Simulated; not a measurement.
For NiAs-type CoSb, PBEsol (plane waves, PAW) gives:

lattice constant a: 3.825 Å
c axis length: 5.119 Å
bulk modulus B0: 152 GPa
cohesive energy: 4.68 eV/atom
formation enthalpy: -0.206 eV/atom

Problem. What does r²SCAN (PAW) give for the same quantities?

Solution. 
- lattice constant a: 3.848 Å (increases by 0.6 %)
- lattice parameter c: 5.154 Å (rises by 0.7 %)
- bulk modulus: 145 GPa (falls by 4.6 %)
- cohesive energy: 3.66 eV/atom (decreases by 1.02 eV/atom)
- formation enthalpy: -0.034 eV/atom (moves by +0.172 eV/atom)

For comparison: formation enthalpy -0.217 ± 0.04 eV/atom (measured, 298 K, copied from a table, unchecked, not corrected to a static lattice; as tabulated in Wang et al. (2021), doi:10.1038/s41598-021-94550-5).

Changes are worked out from the printed values.

Unless a cell is named, each level is at its own relaxed cell (PBEsol 16.21, r²SCAN 16.53 Å³/atom).

Levels without +SOC leave out spin–orbit coupling, which shifts energies and cells of such heavy elements.

The crystal itself was run without spin with PBEsol, r²SCAN.

The program's density-functional and Hartree–Fock values are scalar-relativistic unless marked +SOC, with PAW data made under PBE.
